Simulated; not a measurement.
Cubic perovskite TlCdF3 was calculated with PBEsol (plane waves, PAW).

Run with plane-wave cutoff 520 eV, 8×8×8 k mesh, Fermi–Dirac smearing 0.01 eV, scalar-relativistic PAW data made under PBE.

Response to compression and expansion:

| V (Å³/atom) | P (GPa) | direct gap at Γ (eV) | smallest gap on the k mesh (eV) |
|---|---|---|---|
| 16.001 | 4.84 | 7.087 | 3.514 |
| 16.341 | 3.03 | 6.850 | 3.566 |
| 16.682 | 1.42 | 6.623 | 3.612 |
| 17.022 | 0.00 | 6.406 | 3.653 |
| 17.363 | -1.26 | 6.198 | 3.688 |
| 17.703 | -2.38 | 5.999 | 3.719 |
| 18.044 | -3.37 | 5.809 | 3.744 |

The fundamental gap (3.65 eV at the equilibrium volume, with added k points) lies elsewhere than Γ–Γ.

Spin–orbit coupling is not included; with these elements it can move the gap by several tenths of an eV or more.
